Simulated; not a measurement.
A self-consistent single point of MnRh (P4mm, 2 atoms in the cell) with the unnamed code.

Method of the run: PBEsol, default PAW files made with PBE (plane waves; the unnamed code).

```
CELL_PARAMETERS angstrom
      3.03657     0.00000     0.00000
      0.00000     3.03657     0.00000
      0.00000     0.00000     3.03657
ATOMIC_POSITIONS crystal
  Mn 0.00000 0.00000 0.01647
  Rh 0.50000 0.50000 0.50000
```
Moments meant for the start (each program seeds them in its own way; μB, in the order of the atoms Mn Rh): 4.0 1.0.

Reference input (self-consistent single point, DFT, PBEsol, plane waves, default PAW files made with PBE): basis.ecutwfc = 420 eV; kpoints.mp_grid.grid = 11 11 11; hamiltonian.xc = pbesol; hamiltonian.pseudopotentials = {kind: paw} (the program's default PAW files); magnetization.spin_polarized = true; scf.occupations.method = gaussian; scf.occupations.width = 0.1 eV. This run's input differs from it in these lines:

Unnamed-code input:
```diff
@@ -12,3 +12,3 @@
   mp_grid:
-    grid: [11, 11, 11]
+    grid: [5, 5, 5]
 hamiltonian:
@@ -22,3 +22,3 @@
     method: gaussian
-    width: 0.1
+    width: 0.02
 output:
```

Log, with long lists cut:

```
SCF iter   1: F=—  HF=-10208.597438 eV  |F-HF|=—  |Δ(HF+E_count)|=         —  Δρ=7.28e-2 (↑7.28e-2 ↓4.65e-2)  dr2=2.96e0  dr2_m=3.17e-1  M=3.990 μB ∫|m|=4.009 μB  β_m=0.30  ethr=3.10e-3  ⟨swp⟩=4.9  Hψ=3216  notcnv=0
Mixer restart at iter 1: flushing history
all-band conjugate gradients solve this SCF's bands
preconditioner: auto → none
   [... lines left out ...]
SCF iter   9: F=—  HF=-10207.650150 eV  |F-HF|=—  |Δ(HF+E_count)|=   3.33e-7  Δρ=5.98e-6 (↑5.98e-6 ↓2.25e-6)  dr2=5.97e-9  dr2_m=3.57e-9  M=4.000 μB ∫|m|=4.063 μB  β_m=0.85  ethr=4.94e-10  ⟨swp⟩=2.1  Hψ=1362  notcnv=0  defer=64
SCF iter  10: F=-10207.650150 eV  HF=-10207.650150 eV  |F-HF|=4.69e-9  |Δ(HF+E_count)|=   2.84e-8  Δρ=3.18e-6 (↑3.18e-6 ↓2.05e-6)  dr2=5.98e-9  dr2_m=6.05e-10  M=4.000 μB ∫|m|=4.063 μB  ethr=1.87e-11  ⟨swp⟩=6.4  Hψ=2767  notcnv=0
SCF 1 converged in 10 iterations: F = -10207.650150 eV  dr2 = 5.98e-9
the last iteration of the SCF fills more bands at one k-point than at another: 16 at σ=↑ k=0 and 19 at σ=↑ k=2 …
Magnetization: 4.0000 μB (18.0000 up, 14.0000 down)
Absolute magnetization: 4.0565 μB (∫|ρ↑−ρ↓|, with the PAW one-centre terms)
Spin contamination: 0.1224 ħ² per cell (⟨S²⟩ above its minimum at these occupations)
Per-site moments (μB) at R_I (Å): [(3.4219962444762513, 1.072995517137107), (0.4547926159825544, 1.072995517137107)]
Free energy (F): -10207.650150 eV
Internal energy: -10207.650150 eV  (E = F + TS)
E sigma→0 (E₀):  -10207.650150 eV
Fermi energy:    18.213472 eV
--- Forces (eV/Å), atoms counted from 1 ---
   [... lines left out ...]
  atom   2  Rh     0.00000000     0.00000000     0.26067681
--- Stress (GPa, compression-positive) ---
       -9.485663       0.000000      -0.000000
        0.000000      -9.485663       0.000000
        0.000000       0.000000      -9.574907
  P = ⅓ Tr σ = -9.5154 GPa (-95.154 kbar)
  The stress holds the Pulay correction. Without it, at fixed plane waves, as pw.x and ABINIT print it: P = -9.5855 GPa
```

The run converged in 10 iterations. Against the reference run the free energy falls by 24.5 meV/atom, the pressure goes from -8.96 to -9.52 GPa, the largest force goes from 0.281 to 0.261 eV/Å and the size of the net moment hardly changes (2.03 to 2.00 μB/atom). These differences are numerical, not physical: a 5×5×5 mesh is too coarse for this metal at a width of 0.02 eV. No level on it lies close enough to the Fermi energy to be partly filled, but the number of filled bands differs between k-points, so the whole-number moment of 4.000 μB per cell is a coincidence of this mesh and no sign of a gap.

The starting cell comes from a database of computed structures (which also holds hypothetical and non-ambient phases and stackings), without a prior relaxation at this level. Its lattice was rescaled by up to half a per cent. One atom was moved a little off its site on purpose. The magnetic order is ferromagnetic, as reached from the typed start. With one Mn atom in the cell, antiferromagnetic order between Mn atoms cannot appear, so this need not be the ground state. With a pressure of about -10 GPa the cell is away from its equilibrium volume at this level. The unnamed code's pressure includes its estimate of the finite-basis (Pulay) stress.
